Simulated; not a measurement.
F interstitial in TiAl (P4/mmm). Method: PBE, PAW (plane waves to 420 eV).

The input as run:

Input:
```yaml
crystal:
  lattice:
    - [8.46763929, 0.0, 0.0]
    - [0.0, 8.46763929, 0.0]
    - [0.0, 0.0, 8.1529671]
  atoms:
    - { symbol: Ti, position: [0.1666666667, 0.1666666667, 0.25] }
    - { symbol: Al, position: [0.0, 0.0, 0.0] }
    - { symbol: Ti, position: [0.1666666667, 0.1666666667, 0.75] }
    - { symbol: Al, position: [0.0, 0.0, 0.5] }
    - { symbol: Ti, position: [0.1666666667, 0.5, 0.25] }
    - { symbol: Al, position: [0.0, 0.3333333333, 0.0] }
    - { symbol: Ti, position: [0.1666666667, 0.5, 0.75] }
    - { symbol: Al, position: [0.0, 0.3333333333, 0.5] }
    - { symbol: Ti, position: [0.1666666667, 0.8333333333, 0.25] }
    - { symbol: Al, position: [0.0, 0.6666666667, 0.0] }
    - { symbol: Ti, position: [0.1666666667, 0.8333333333, 0.75] }
    - { symbol: Al, position: [0.0, 0.6666666667, 0.5] }
    - { symbol: Ti, position: [0.5, 0.1666666667, 0.25] }
    - { symbol: Al, position: [0.3333333333, 0.0, 0.0] }
    - { symbol: Ti, position: [0.5, 0.1666666667, 0.75] }
    - { symbol: Al, position: [0.3333333333, 0.0, 0.5] }
    - { symbol: Ti, position: [0.5, 0.5, 0.25] }
    - { symbol: Al, position: [0.3333333333, 0.3333333333, 0.0] }
    - { symbol: Ti, position: [0.5, 0.5, 0.75] }
    - { symbol: Al, position: [0.3333333333, 0.3333333333, 0.5] }
    - { symbol: Ti, position: [0.5, 0.8333333333, 0.25] }
    - { symbol: Al, position: [0.3333333333, 0.6666666667, 0.0] }
    - { symbol: Ti, position: [0.5, 0.8333333333, 0.75] }
    - { symbol: Al, position: [0.3333333333, 0.6666666667, 0.5] }
    - { symbol: Ti, position: [0.8333333333, 0.1666666667, 0.25] }
    - { symbol: Al, position: [0.6666666667, 0.0, 0.0] }
    - { symbol: Ti, position: [0.8333333333, 0.1666666667, 0.75] }
    - { symbol: Al, position: [0.6666666667, 0.0, 0.5] }
    - { symbol: Ti, position: [0.8333333333, 0.5, 0.25] }
    - { symbol: Al, position: [0.6666666667, 0.3333333333, 0.0] }
    - { symbol: Ti, position: [0.8333333333, 0.5, 0.75] }
    - { symbol: Al, position: [0.6666666667, 0.3333333333, 0.5] }
    - { symbol: Ti, position: [0.8333333333, 0.8333333333, 0.25] }
    - { symbol: Al, position: [0.6666666667, 0.6666666667, 0.0] }
    - { symbol: Ti, position: [0.8333333333, 0.8333333333, 0.75] }
    - { symbol: Al, position: [0.6666666667, 0.6666666667, 0.5] }
    - { symbol: F, position: [0.175067, 0.166667, 0.0] }
  host:
    repeats: [3, 3, 2]
    atoms:
      - { symbol: Ti, position: [0.5, 0.5, 0.5] }
      - { symbol: Al, position: [0.0, 0.0, 0.0] }
basis:
  ecutwfc: 420
  ecutrho_ratio: 4
  xc_grid: 2
kpoints:
  mp_grid: { grid: [4, 4, 5], shift: [0.5, 0.5, 0.0] }
hamiltonian:
  xc: pbe
  dispersion: none
  pseudopotentials: { kind: paw }
scf:
  n_extra_bands: 37
  occupations: { method: fermi_dirac, width: 0.05 }
relax:
  f_tol: 0.02
  max_steps: 90
checkpoint:
  write: qp0m0.run
  write_every: 1000
output:
  forces: true
```

Log, shortened and rounded:

```
WARN the atoms were moved onto the symmetric positions of the space group found under crystal.symmetry.tolerance 1.0e-5 (fractional …
Relaxation: its limit of steps is 90 (relax.max_steps)
WARN dft: RAYON_NUM_THREADS=4 ignored (pool sized by the plan → 4); use --threads N
Pseudopotentials: kind: paw
Pseudopotential: Ti, paw, valence charge 12
Pseudopotential: Al, paw, valence charge 3
Pseudopotential: F, paw, valence charge 7
Functional definition: PBE
Crystal: 37 atoms, lattice volume = 584.575 Å³
Basis set: ecut = 420 eV, 11435 PW (Γ), exchange–correlation on 120×120×120 points (8 copies of the dense FFT grid, shifted against one another)
Bands: 176, of which v1, the nominal top of the filled ones, is band 139 counted from 1 (138 counted from 0)
Symmetry: 4 space group operations
Space group: Pmm2 (ITA 25), of the structure as read, at distance tolerance 8.4e-5 Å
k-points: 12 of 80 (time reversal used)
Initial density: superposition of atomic densities (neutral atoms: chi_scale 0, normalization atom), corrected by the library's trained network
Initial wavefunctions: pseudopotential atomic-orbital guess
Eigensolver: davidson
Functional: x = pbe(κ = 0.804, μ = 0.219515), c = pbe(β = 0.066725)
SCF iter   1: F=—  HF=-55489.427166 eV  |F-HF|=—  |Δ(HF+E_count)|=         —  Δρ=7.05e-3  dr2=5.30e-1  ethr=1.77e-3  ⟨swp⟩=6.4  Hψ=8898  notcnv=0  defer=4
all-band conjugate gradients solve this SCF's bands
preconditioner: auto → Kerker (q_TF=auto, 2.409 Å⁻¹)
SCF iter   2: F=—  HF=-55489.387405 eV  |F-HF|=—  |Δ(HF+E_count)|=   3.98e-2  Δρ=2.99e-3  dr2=9.82e-2  ethr=1.91e-4  ⟨swp⟩=2.4  Hψ=3454  notcnv=0  defer=83
SCF iter   3: F=—  HF=-55489.380214 eV  |F-HF|=—  |Δ(HF+E_count)|=   7.19e-3  Δρ=7.30e-4  dr2=4.54e-3  ethr=3.55e-5  ⟨swp⟩=2.0  Hψ=2641  notcnv=0  defer=83
SCF iter   4: F=—  HF=-55489.380660 eV  |F-HF|=—  |Δ(HF+E_count)|=   4.46e-4  Δρ=2.38e-4  dr2=3.99e-4  ethr=1.64e-6  ⟨swp⟩=2.0  Hψ=2887  notcnv=0  defer=82
SCF iter   5: F=—  HF=-55489.380578 eV  |F-HF|=—  |Δ(HF+E_count)|=   8.13e-5  Δρ=5.13e-5  dr2=1.39e-5  ethr=1.44e-7  ⟨swp⟩=2.0  Hψ=3445  notcnv=0  defer=82
SCF iter   6: F=-55489.380574 eV  HF=-55489.380575 eV  |F-HF|=1.38e-6  |Δ(HF+E_count)|=   2.85e-6  Δρ=1.74e-5  dr2=1.79e-6  ethr=3.61e-9  ⟨swp⟩=4.0  Hψ=5743  notcnv=0
SCF 1 converged in 6 iterations: F = -55489.380574 eV  dr2 = 1.79e-6
relax step   1: F+E_penalty+E_count = -55489.38057403 eV  Δ(F+E_penalty+E_count) = +0.000e0 eV  max|allowed force component| = 1.802e0 eV/Å  Δτ_max = 0.0000 Å  (6 SCF iters, dr2 threshold 1.00e-5 eV, accepted)
relax step   2: F+E_penalty+E_count = -55490.08095008 eV  Δ(F+E_penalty+E_count) = -7.004e-1 eV  max|allowed force component| = 8.028e-1 eV/Å  Δτ_max = 0.0864 Å  (6 SCF iters, dr2 threshold 1.00e-4 eV, accepted)
relax step   3: F+E_penalty+E_count = -55490.28950192 eV  Δ(F+E_penalty+E_count) = -2.086e-1 eV  max|allowed force component| = 1.937e-1 eV/Å  Δτ_max = 0.1009 Å  (6 SCF iters, dr2 threshold 4.03e-5 eV, accepted)
relax step   4: F+E_penalty+E_count = -55490.34463416 eV  Δ(F+E_penalty+E_count) = -5.513e-2 eV  max|allowed force component| = 3.527e-1 eV/Å  Δτ_max = 0.1167 Å  (7 SCF iters, dr2 threshold 2.35e-6 eV, accepted)
relax step   5: F+E_penalty+E_count = -55490.40355325 eV  Δ(F+E_penalty+E_count) = -5.892e-2 eV  max|allowed force component| = 4.879e-1 eV/Å  Δτ_max = 0.1851 Å  (7 SCF iters, dr2 threshold 7.77e-6 eV, accepted)
relax step   6: F+E_penalty+E_count = -55490.47479170 eV  Δ(F+E_penalty+E_count) = -7.124e-2 eV  max|allowed force component| = 3.578e-1 eV/Å  Δτ_max = 0.2000 Å  (6 SCF iters, dr2 threshold 1.00e-4 eV, accepted)
relax step   7: F+E_penalty+E_count = -55490.52594797 eV  Δ(F+E_penalty+E_count) = -5.116e-2 eV  max|allowed force component| = 7.507e-2 eV/Å  Δτ_max = 0.2000 Å  (6 SCF iters, dr2 threshold 6.88e-5 eV, accepted)
relax step   8: F+E_penalty+E_count = -55490.52902215 eV  Δ(F+E_penalty+E_count) = -3.074e-3 eV  max|allowed force component| = 8.313e-2 eV/Å  Δτ_max = 0.0631 Å  (8 SCF iters, accepted)
relax step   9: F+E_penalty+E_count = -55490.52971813 eV  Δ(F+E_penalty+E_count) = -6.960e-4 eV  max|allowed force component| = 1.681e-2 eV/Å  Δτ_max = 0.0081 Å  (6 SCF iters, dr2 threshold 4.32e-7 eV, accepted)
relax step  10: F+E_penalty+E_count = -55490.52971814 eV  Δ(F+E_penalty+E_count) = -1.098e-8 eV  max|allowed force component| = 1.680e-2 eV/Å  Δτ_max = 0.0000 Å  (7 SCF iters, accepted)
NSCF: frozen V_eff on 12 k-points
the band table was solved once a step of the walk had ended and its energy, with any forces and stress, was formed, with the checks that follow a solve (8162 …
the relaxation is at rest under the 4 symmetry operations that the run kept from its start: a minimum is not shown …
SCF converged after 7 iterations
Stability not checked: this state was not tested for a lower state beside it, because too few of the mixer's solves of this state at the end of the SCF gave a …
Free energy (F): -55490.529718 eV
Harris-Foulkes:  -55490.529718 eV  (|F-HF|=7.28e-12)
Internal energy: -55490.241039 eV  (E = F + TS)
E sigma→0 (E₀):  -55490.385379 eV
Entropy (-TS):   -0.288679 eV (-7.802 meV/atom)
Fermi energy:    11.155520 eV
--- Per-component energies (eV) ---
  E_band       = -2949.056420
  E_kinetic    = 5556.057074
  E_local      = -19871.064226  (includes V_loc(G=0)·N_el)
  E_nonlocal   = 420.306705
  E_hartree    = 8502.711469
  E_xc         = -2562.816858
  E_vxc        = -2836.289294  (∫ρ·V_xc dr)
  E_paw        = -27482.370783  (= ΣΔE_a)
  E_vpaw       = -3223.493919  (= ΣTr[D̂ρ^β])
  E_aug_tail   = 0.004331  (compensation charges beyond the density's cutoff)
  E_ewald      = -20053.068752
  E_smearing   = -0.288679  (= −TS)
  E_closure    = -0.000000  (closes the sum)
  Σ components = -55490.529718   (vs F -55490.529718, Δ=0.00e0)
  [band-id]    e_kinetic+e_local+e_nonlocal+2·e_hartree+e_vxc+e_vpaw+e_augmentation_tail = -2949.056391   (vs E_band -2949.056420, Δ=2.86e-5)
--- Forces (eV/Å), atoms counted from 1 ---
  atom   1  Ti     0.00053283     0.00000000    -0.00005991
  atom   2  Al    -0.00169016     0.00278424     0.00000000
  atom   3  Ti     0.00053283     0.00000000     0.00005991
  atom   4  Al    -0.00015696    -0.00162490     0.00000000
  atom   5  Ti     0.00174064    -0.00035256    -0.00193234
  atom   6  Al    -0.00169016    -0.00278424     0.00000000
  atom   7  Ti     0.00174064    -0.00035256     0.00193234
  atom   8  Al    -0.00015696     0.00162490     0.00000000
  atom   9  Ti     0.00174064     0.00035256    -0.00193234
  atom  10  Al     0.00154557     0.00000000     0.00000000
  atom  11  Ti     0.00174064     0.00035256     0.00193234
  atom  12  Al    -0.00081832     0.00000000     0.00000000
  atom  13  Ti    -0.00167136     0.00000000    -0.00752989
  atom  14  Al     0.00536474    -0.01680377     0.00000000
  atom  15  Ti    -0.00167136     0.00000000     0.00752989
  atom  16  Al    -0.00085816     0.00147655     0.00000000
  atom  17  Ti    -0.00161127     0.00134278    -0.00204732
  atom  18  Al     0.00536474     0.01680377     0.00000000
  atom  19  Ti    -0.00161127     0.00134278     0.00204732
  atom  20  Al    -0.00085816    -0.00147655     0.00000000
  atom  21  Ti    -0.00161127    -0.00134278    -0.00204732
  atom  22  Al    -0.00132663     0.00000000     0.00000000
  atom  23  Ti    -0.00161127    -0.00134278     0.00204732
  atom  24  Al    -0.00096419     0.00000000     0.00000000
  atom  25  Ti     0.00345910     0.00000000     0.00345000
  atom  26  Al    -0.00141513     0.00090650     0.00000000
  atom  27  Ti     0.00345910     0.00000000    -0.00345000
  atom  28  Al     0.00244083    -0.00270315     0.00000000
  atom  29  Ti     0.00008299     0.00101448     0.00133912
  atom  30  Al    -0.00141513    -0.00090650     0.00000000
  atom  31  Ti     0.00008299     0.00101448    -0.00133912
  atom  32  Al     0.00244083     0.00270315     0.00000000
  atom  33  Ti     0.00008299    -0.00101448     0.00133912
  atom  34  Al    -0.00215808     0.00000000     0.00000000
  atom  35  Ti     0.00008299    -0.00101448    -0.00133912
  atom  36  Al     0.00216794     0.00000000     0.00000000
  atom  37  F     -0.01130749     0.00000000     0.00000000
  max |Σ_I F_I| component: 3.30e-7 eV/Å
--- Band table (eV; the first three rows and the last of 12) ---
--- Relaxed structure (10 steps of the walk, 10 accepted, 0 SCFs on fresh bases) ---
  F+E_penalty+E_count = -55490.52971814 eV   max|allowed force component| = 1.680e-2 eV/Å
  atoms:
    - { symbol: Ti, position: [0.162021, 0.166667, 0.259357] }
    - { symbol: Al, position: [-0.009435, -0.007001, -1.43765e-20] }
    - { symbol: Ti, position: [0.162021, 0.166667, 0.740643] }
    - { symbol: Al, position: [-0.003606, -0.000289, 0.5] }
    - { symbol: Ti, position: [0.161229, 0.500428, 0.250824] }
    - { symbol: Al, position: [-0.009435, 0.340335, -1.43765e-20] }
    - { symbol: Ti, position: [0.161229, 0.500428, 0.749176] }
    - { symbol: Al, position: [-0.003606, 0.333623, 0.5] }
    - { symbol: Ti, position: [0.161229, 0.832905, 0.250824] }
    - { symbol: Al, position: [-0.006426, 0.666667, -1.43765e-20] }
    - { symbol: Ti, position: [0.161229, 0.832905, 0.749176] }
    - { symbol: Al, position: [-0.004041, 0.666667, 0.5] }
    - { symbol: Ti, position: [0.505797, 0.166667, 0.261374] }
    - { symbol: Al, position: [0.343974, -0.038231, -1.43765e-20] }
    - { symbol: Ti, position: [0.505797, 0.166667, 0.738626] }
    - { symbol: Al, position: [0.329569, 0.000914, 0.5] }
    - { symbol: Ti, position: [0.497370, 0.500590, 0.259602] }
    - { symbol: Al, position: [0.343974, 0.371565, -1.43765e-20] }
    - { symbol: Ti, position: [0.497370, 0.500590, 0.740398] }
    - { symbol: Al, position: [0.329569, 0.332419, 0.5] }
    - { symbol: Ti, position: [0.497370, 0.832744, 0.259602] }
    - { symbol: Al, position: [0.329445, 0.666667, -1.43765e-20] }
    - { symbol: Ti, position: [0.497370, 0.832744, 0.740398] }
    - { symbol: Al, position: [0.326489, 0.666667, 0.5] }
    - { symbol: Ti, position: [0.834768, 0.166667, 0.246814] }
    - { symbol: Al, position: [0.662259, -0.000110, -1.43765e-20] }
    - { symbol: Ti, position: [0.834768, 0.166667, 0.753186] }
    - { symbol: Al, position: [0.668513, 0.001139, 0.5] }
    - { symbol: Ti, position: [0.828271, 0.500699, 0.252436] }
    - { symbol: Al, position: [0.662259, 0.333443, -1.43765e-20] }
    - { symbol: Ti, position: [0.828271, 0.500699, 0.747564] }
    - { symbol: Al, position: [0.668513, 0.332194, 0.5] }
    - { symbol: Ti, position: [0.828271, 0.832635, 0.252436] }
    - { symbol: Al, position: [0.658892, 0.666667, -1.43765e-20] }
    - { symbol: Ti, position: [0.828271, 0.832635, 0.747564] }
    - { symbol: Al, position: [0.665615, 0.666667, 0.5] }
    - { symbol: F, position: [0.269891, 0.166667, -1.43765e-20] }
```
